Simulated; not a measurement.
**A computed series for SrCl2: response to strain**

The parent structure is SrCl2 in the fluorite structure (space group Fm-3m, No. 225).

```
SrCl2
1.0
    0.00000     3.45392     3.45392
    3.45392     0.00000     3.45392
    3.45392     3.45392     0.00000
Sr Cl
1 2
Direct
  0.00000   0.00000   0.00000
  0.25000   0.25000   0.25000
  0.75000   0.75000   0.75000
```

Cartesian axes are those of the cell as printed.

Strains are applied to the cell and any free atomic positions relax.

Calculations: PBEsol (PAW, no SOC).

Notes on the quantities. energy relative to the base: free energy F; pressure: mean of the normal stresses, compression positive.

| variant | energy relative to the base | pressure | shortest interatomic distance |
|---|---|---|---|
| base | 0 meV/atom | 0.00 GPa | 2.991 Å |
| tensor shear ε_xy = +2.00 % | +1.4 meV/atom | 0.03 GPa | 2.966 Å |
| tensor shear ε_xy = +1.14 % | +0.5 meV/atom | 0.01 GPa | 2.977 Å |
| tensor shear ε_xy = +1.43 % | +0.7 meV/atom | 0.02 GPa | 2.974 Å |
| tensor shear ε_xy = +0.29 % | 0.0 meV/atom | 0.00 GPa | 2.988 Å |
| tensor shear ε_xy = +0.86 % | +0.3 meV/atom | 0.01 GPa | 2.980 Å |
| tensor shear ε_xy = +0.57 % | +0.1 meV/atom | 0.00 GPa | 2.984 Å |
| tensor shear ε_xy = +1.71 % | [?] | 0.02 GPa | [?] |

Task: Complete the table.

Result: 
- tensor shear ε_xy = +1.71 %, energy relative to the base: +1.0 meV/atom
- tensor shear ε_xy = +1.71 %, shortest interatomic distance: 2.969 Å

No phonon test of stability was made.
